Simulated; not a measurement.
**A computed series for Pb: response to strain**

The parent structure is Pb in the fcc (Cu type) structure (space group Fm-3m, No. 225; a = 4.934 Å; relaxed with 0.1 eV smearing). Axes: x, y, z lie along the cube axes.

Strains are applied to the cell and any free atomic positions relax.

All numbers come from PBEsol, no spin-orbit coupling.

Notes on the quantities. energy relative to the base: free energy F.

```csv
uniaxial strain ε_zz (%),energy relative to the base (meV/atom)
-3,5.1
-2.5,3.5
-2,2.2
-1.5,?
-1,0.5
-0.5,0.1
0,0.0
```

Problem. Fit ΔE = Aε² + Bε³ (ε in %) to the rows shown and predict the withheld row.

Solution. Least squares on the printed values gives A = 0.509 and B = -0.020 meV/atom (largest residual 0.0 meV/atom); this predicts 1.2 meV/atom, and the run gives 1.2 meV/atom, in agreement.

Whether these cells are dynamically stable was not tested.
